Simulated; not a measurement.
## Ti: energy against strain

Ti (hcp, P6_3/mmc, 17.416 Å³/atom and stress up to 0.01 GPa in the relaxed cell, c along z) under a strain ε along a direction in the basal plane (axis x), the other axes held. PBE in a plane-wave DFT program (PAW, default set), 420 eV, 23×23×13 Γ-centred mesh, Fermi-Dirac smearing 0.10 eV; ions are relaxed, or left where forces stay under 0.02 eV/Å, within the symmetry of each cell.

Here s stands for strain and y for E less E0.

```
strain (%)  E less E0 (meV/atom)
----------  --------------------
-3.00                          ?
-1.50                       1.88
-1.00                       0.76
-0.50                       0.14
0.00                        0.00
0.50                        0.33
1.00                        1.11
1.50                        2.31
```

Fit y of the 7 rows that show it with a parabola. Least squares gives y = 0.002 + 0.1557·s + 0.9305·s². Residuals (row less fit): 0.018, -0.017, -0.017, -0.002, 0.018, 0.022, -0.019; standard error 0.023 (degrees of freedom: 4). Twice the quadratic coefficient over the volume, 2 × 0.9305 meV × 10⁴ × 0.1602 / 17.416 Å³, is the elastic constant C11 = about 170 GPa.

Predict the withheld y at s = -3.00 from the fit, and compare with the calculation.

y = 0.002 + 0.1557 × (-3.0) + 0.9305 × (-3.0)² = 7.909 meV/atom. The calculation gives 8.39 meV/atom, 0.481 meV/atom above the prediction (5.7 % of the range of y in the table). The row lies outside the fitted rows, so this is an extrapolation. From the scatter of the fitted rows alone, a prediction at this place has a standard error of 0.086 meV/atom, so the miss is 5.6 times that.

A polynomial of degree 3 through the 12 other runs of the series gives 8.39 there, so most of the miss is curvature that the fit leaves out. In a metal these values are sensitive to mesh and smearing; energies are taken to zero smearing, stresses follow the free energy. The runs aren't spin-polarised. Rows are the converged runs of the series near zero and its far end; series whose fitted rows scatter by over a few per cent of the range, as at a crossing or softening among them, aren't shown in this form, nor equations of state whose B0' disagrees with the runs' pressures. Most that stay on the fit to the last digits aren't either.
